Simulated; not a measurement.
# What tensor shear ε_xy = +0.29 % does to SrTe

The reference is SrTe in the rock salt structure (space group Fm-3m, No. 225; a = 6.7190 Å). Axes: x, y, z lie along the cube axes.

Perturbation: a pure shear with ε_xy = ε_yx = 0.0029, atoms relaxed at fixed cell.

Method: PBE (PAW; 420 eV plane waves; no spin-orbit coupling). Γ-centred 9×9×9 mesh, Fermi–Dirac width 0.05 eV.

The volume per atom remains 37.92 Å³ and the space group goes from Fm-3m (No. 225) to Immm (No. 71). The shortest interatomic distance is still 3.360 Å and the energy stays essentially unchanged. The band gap decreases by 0.01 eV, from 1.78 eV to 1.77 eV and the gap character amounts to indirect, Γ → X. The smallest direct gap shrinks by 0.02 eV (2.50 eV → 2.48 eV) and the electron mass remains 1.3 mₑ along k, 0.26 mₑ across (at X). The valence-band top at Γ (three highest levels, from the VBM) becomes 0.00, -0.01, -0.03 eV (base: 0.00, 0.00, 0.00 eV) and the valley order (the lowest conduction-band minima on the path, energy above the VBM, named in the base's zone) becomes X along [001] 1.77 eV; X along [100] 1.77 eV; Γ 2.73 eV (base: X along ⟨100⟩ 1.78 eV; Γ 2.75 eV). The stress (xx, yy, zz, yz, xz, xy; compression positive) comes out as (-0.01, -0.01, -0.01, 0.00, 0.00, -0.09) GPa.

With Te present, leaving out spin-orbit coupling can change the band edges. The cells carry an imposed strain or load. Effective masses come from finite differences of ±0.01 Å⁻¹. Along k means along the line from Γ to the band edge. Whether these cells are dynamically stable was not tested. Labels are those of the standard path for the cell's own space group.
